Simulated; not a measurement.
A structure of Ti2(Al,Ga)C alloy cell Al3GaTi8C4 (211 MAX phase start) off equilibrium:

```
CELL_PARAMETERS angstrom
      3.06671     0.00000     0.00000
      0.00000     5.31059     0.00000
      0.00000     0.00000    13.62693
ATOMIC_POSITIONS crystal
  Ti 0.00000 0.33328 0.08352
  Ti 0.50000 0.83341 0.08348
  Ti 0.50000 0.16641 0.91513
  Ti 0.00000 0.66691 0.91522
  Ti 0.50000 0.16641 0.58487
  Ti 0.00000 0.66691 0.58478
  Ti 0.00000 0.33328 0.41648
  Ti 0.50000 0.83341 0.41652
  Al 0.00000 0.33307 0.75000
  Ga 0.50000 0.83362 0.75000
  Al 0.50000 0.16653 0.25000
  Al 0.00000 0.66681 0.25000
  C  0.00000 0.99990 0.99932
  C  0.50000 0.50008 0.99941
  C  0.00000 0.99990 0.50068
  C  0.50000 0.50008 0.50059
```

Method: PBE (plane waves to 420 eV, PAW). Spin–orbit coupling is left out; the runs are not spin-polarised. Its k-point mesh 10×6×3, Fermi–Dirac width 0.05 eV.

Task: What forces act on the atoms (eV/Å, in the order given), and what is the pressure?

Result: 
```tsv
atom	Fx	Fy	Fz
Ti1	0.000	0.015	-0.083
Ti2	0.000	-0.009	-0.059
Ti3	0.000	0.004	0.138
Ti4	0.000	-0.011	0.004
Ti5	0.000	0.004	-0.138
Ti6	0.000	-0.011	-0.004
Ti7	0.000	0.015	0.083
Ti8	0.000	-0.009	0.059
Al9	0.000	-0.019	0.000
Ga10	0.000	0.022	0.000
Al11	0.000	0.003	0.000
Al12	0.000	-0.006	0.000
C13	0.000	0.006	-0.064
C14	0.000	-0.005	-0.039
C15	0.000	0.006	0.064
C16	0.000	-0.005	0.039
```

Pressure: 0.46 GPa.
